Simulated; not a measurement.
The reference is C in the diamond structure (space group Fd-3m, No. 227; a = 3.560 Å).

The values are results of DFT with r2SCAN, PAW potentials and a 500 eV plane-wave cutoff, no spin-orbit coupling, not measurements.

Base values:

* **Gap between the host's bands**: 4.36 eV
* **Gap character**: indirect, Γ → a point along ⟨100⟩, about 1.3 Å⁻¹ from Γ

The change: electron doping at 7.0×10^21 cm⁻³ (0.0790 per cell), with a uniform compensating background at fixed cell and a 300 K Fermi–Dirac width.

Q: Predict the new Fermi level from band edge, gap between the host's bands and gap character.

A: The Fermi level relative to the doped band's edge (positive inside the band; to 0.05 eV) amounts to +0.75 eV; the gap between the host's bands decreases by 0.04 eV (4.36 eV → 4.32 eV); the gap character is still indirect, Γ → a point along ⟨100⟩, about 1.3 Å⁻¹ from Γ.

Charged cell with a jellium background: band edges are those of the host's band count, energies are not comparable with the neutral cell, and many-body gap narrowing is missing. Relaxations started from symmetric cells, and stability against distortions was not tested.
